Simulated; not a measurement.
Density of states of C$_{3}$N$_{4}$ (P-6m2) above the conduction band minimum, PBEsol+D3BJ, rigid bands; cell volume 155.9 Å³.

(energy from edge (eV), 10⁻³ states/eV/cell): (0.006, 252); (0.031, 958); (0.056, 1590); (0.081, 1560); (0.106, 1550); (0.131, 1530); (0.156, 1530); (0.181, 1530); (0.206, 1530); (0.231, 1530); (0.256, 1530); (0.281, 1530); (0.319, 1540); (0.344, 1550); (0.369, 1560); (0.394, 1580); (0.419, 1590); (0.444, 1600); (0.469, 1620); (0.494, 1650); (0.519, 1690); (0.544, 1710); (0.569, 1730); (0.594, 1800)

**Question.** What effective density of states at 300 K does this give (∫ g(E) exp(−E/k_BT) dE, both spins, divided by the cell's size)?

**Answer.** 1.2e20 cm⁻³, a density-of-states mass of 2.8 mₑ, valleys and band degeneracy included.

Spin-orbit coupling is left out. Geometry: cell and atoms relaxed with PBEsol+D3(BJ).

Computed structure with no diffraction record at hand here (it may be known, metastable or hypothetical): C3N4 (P-6m2). It consists of flat heptazine sheets stacked directly on top of each other, 3.58 Å apart. Symmetry holds the sheets flat; buckling or another stacking would change the band edge.
